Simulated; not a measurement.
The reference is MgO in the rock salt structure (space group Fm-3m, No. 225).

```xyz
2
Lattice="0.0000 2.1022 2.1022 2.1022 0.0000 2.1022 2.1022 2.1022 0.0000" Properties=species:S:1:pos:R:3 pbc="T T T"
O      0.0000     0.0000     0.0000
Mg     2.1022     2.1022     2.1022
```

The other end (x = 1) is SrO in the rock salt structure (space group Fm-3m, No. 225): 17.17 Å³/atom, gap 3.80 eV.

Computed with an electronic-structure code, r2SCAN, PAW, cutoff 500 eV, scalar-relativistic without spin-orbit coupling.

Sr replaces a fraction x of Mg; each row is one arrangement (x, atoms in the cell, starting space group or random), fully relaxed.

One change was made to it. Results:

| quantity | base | after |
|---|---|---|
| volume per atom | 9.29 Å³ | 15.22 Å³ |
| mixing energy | – | +170 meV/atom |

Which change produced these results?
A) x(Sr) = 0.5, 8 atoms, C2/m
B) x(Sr) = 0.75, 8 atoms, C2/m
C) x(Sr) = 0.5, 8 atoms, I4_1/amd

B, x(Sr) = 0.75, 8 atoms, C2/m. For comparison, the mixing energy in the other runs: x(Sr) = 0.5, 8 atoms, I4_1/amd gives +0.231 eV/atom; x(Sr) = 0.5, 8 atoms, C2/m gives +0.246 eV/atom.

These are small ordered cells, not random alloys; other orderings at the same x differ. Whether these cells are dynamically stable was not tested.
